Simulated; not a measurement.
Start from NaCl in the rock salt structure (space group Fm-3m, No. 225; a = 5.696 Å). Axes: x, y, z lie along the cube axes.

All numbers come from PBE (PAW; 420 eV plane waves; no spin-orbit coupling).

For the base:

The gap character is direct at Γ and the band gap comes out as 5.00 eV.

The change: a pure shear with ε_xy = ε_yx = 0.0171; the atoms relax in the strained cell.

**Question.** What does the calculation give for the gap character after the change?

**Answer.** The gap character stays direct at Γ.

**Question.** What happens to the band gap?

**Answer.** The band gap falls by 0.07 eV (5.00 eV → 4.93 eV).

**Question.** Predict the new stress.

**Answer.** The stress (xx, yy, zz, yz, xz, xy; compression positive) is (0.02, 0.02, -0.01, 0.00, 0.00, -0.42) GPa.

**Question.** What does the calculation give for the energy relative to the base after the change?

**Answer.** The energy rises by 1.0 meV/atom.

No phonon test of stability was made. Labels are those of the standard path for the cell's own space group.
